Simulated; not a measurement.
Abridged output:

```
Relaxation: its limit of steps is 50 (relax.max_steps)
Pseudopotential: Si, paw, valence charge 4
Pseudopotential: S, paw, valence charge 6
Crystal: 6 atoms, lattice volume = 130.716 Å³
Basis set: ecut = 500 eV, 3315 PW (Γ), exchange–correlation on 160×160×180 points (64 copies of the dense FFT grid, shifted against one another)
Bands: 22, of which v1, the nominal top of the filled ones, is band 16 counted from 1 (15 counted from 0)
Symmetry: 8 space group operations
k-points: 59 of 512 (time reversal used)
Functional: x = r2scan, c = r2scan; τ floored in thin density (d = 2e-4 eV/Å³)
SCF iter   1: F=—  HF=-4905.742447 eV  |F-HF|=—  |Δ(HF+E_count)|=         —  Δρ=4.95e-3  dr2=4.10e-2  dr2_τ=8.59e-2  ethr=1.77e-3  ⟨swp⟩=8.2  Hψ=8603  notcnv=0
SCF iter   2: F=—  HF=-4905.798775 eV  |F-HF|=—  |Δ(HF+E_count)|=   5.63e-2  Δρ=2.63e-3  dr2=5.98e-3  dr2_τ=1.63e-4  ethr=1.28e-4  ⟨swp⟩=2.0  Hψ=2820  notcnv=0  defer=93
SCF 1 converged in 7 iterations: F = -4905.797116 eV  dr2 = 3.38e-9
relax step   1: F+E_penalty+E_count = -4905.79711642 eV  Δ(F+E_penalty+E_count) = +0.000e0 eV  max|allowed force component| = 4.081e-1 eV/Å  Δτ_max = 0.0000 Å  P = +2.586 GPa  Ω = 130.716 Å³  fix = [a, b, gamma]  reactions: a +2.970, b +2.970 GPa  (7 SCF iters, dr2 threshold 1.00e-7 eV, accepted)
[... steps on the carried basis left out ...]
relax step   4: F+E_penalty+E_count = -4905.82623449 eV  Δ(F+E_penalty+E_count) = -2.559e-6 eV  max|allowed force component| = 2.778e-4 eV/Å  Δτ_max = 0.0001 Å  P = +0.294 GPa  Ω = 131.985 Å³  energy of the carried Pulay correction = -1.109e-4 eV  fix = [a, b, gamma]  reactions: a +0.439, b +0.439 GPa  (4 SCF iters, dr2 threshold 3.70e-9 eV, accepted)
Crystal: 6 atoms, lattice volume = 131.985 Å³
SCF iter   1: F=—  HF=-4905.826312 eV  |F-HF|=—  |Δ(HF+E_count)|=         —  Δρ=9.07e-6  dr2=1.50e-8  dr2_τ=3.36e-8  ethr=1.07e-6  ⟨swp⟩=3.0  Hψ=11684  notcnv=0
SCF iter   2: F=—  HF=-4905.826351 eV  |F-HF|=—  |Δ(HF+E_count)|=   3.89e-5  Δρ=4.53e-6  dr2=1.04e-8  dr2_τ=5.06e-9  ethr=4.67e-11  ⟨swp⟩=4.2  Hψ=3533  notcnv=0
SCF 5 converged in 6 iterations: F = -4905.826351 eV  dr2 = 1.98e-12
SCF converged after 6 iterations
Free energy (F): -4905.826351 eV
Internal energy: -4905.826351 eV  (E = F + TS)
E sigma→0 (E₀):  -4905.826351 eV
Fermi energy:    5.253531 eV
--- Forces (eV/Å), atoms counted from 1 ---
  atom   1  Si     0.00000000    -0.00000000     0.00000000
  atom   2  Si     0.00000000    -0.00000000     0.00000000
  atom   3  S      0.00029555    -0.00000000    -0.00000000
  atom   4  S      0.00000000    -0.00029555     0.00000000
  atom   5  S     -0.00029555     0.00000000    -0.00000000
  atom   6  S      0.00000000     0.00029555     0.00000000
--- Stress (GPa, compression-positive) ---
        0.438985       0.000000       0.000000
        0.000000       0.438985      -0.000000
        0.000000      -0.000000       0.003101
  P = ⅓ Tr σ = 0.2937 GPa (2.937 kbar)
--- Relaxed structure (4 steps of the walk, 4 accepted, 1 SCFs on fresh bases) ---
  cell:  # Å, volume = 131.9846 Å³
    - [5.459643182, 0.0, 0.0]
    - [0.0, 5.459643182, 4.868882807962118e-33]
    - [2.729821591, -2.729821591, 4.42786710749712]
  atoms:
    - { symbol: Si, position: [0.2500000000000001, 0.25, 0.5] }
    - { symbol: Si, position: [-1.36527052910939e-20, -1.3652705291095172e-20, 1.097941383184737e-35] }
    - { symbol: S, position: [0.34762688649437445, 0.625, 0.75] }
    - { symbol: S, position: [0.625, 0.9023731135056255, 0.25] }
    - { symbol: S, position: [0.9023731135056257, 0.125, 0.75] }
    - { symbol: S, position: [0.12500000000000006, 0.3476268864943746, 0.25] }
```

**Question.** What was computed, and what are the main results?

**Answer.** SiS2, 6 atoms in the cell, with DFT with r2SCAN, PAW potentials and a 500 eV plane-wave cutoff, no spin-orbit coupling. The last SCF converged to F = -4905.826351 eV, or -817.6377 eV per atom, at a pressure of 0.29 GPa. The total energy compares only with runs of the same code, potentials and settings.

The cells carry an imposed strain or load. No phonon test of stability was made. The cell was made from SiS2 (space group I-42d, No. 122) by this change: biaxial strain −1.71 %, plane normal [001], relaxed out of plane.

Keys are those of the program.
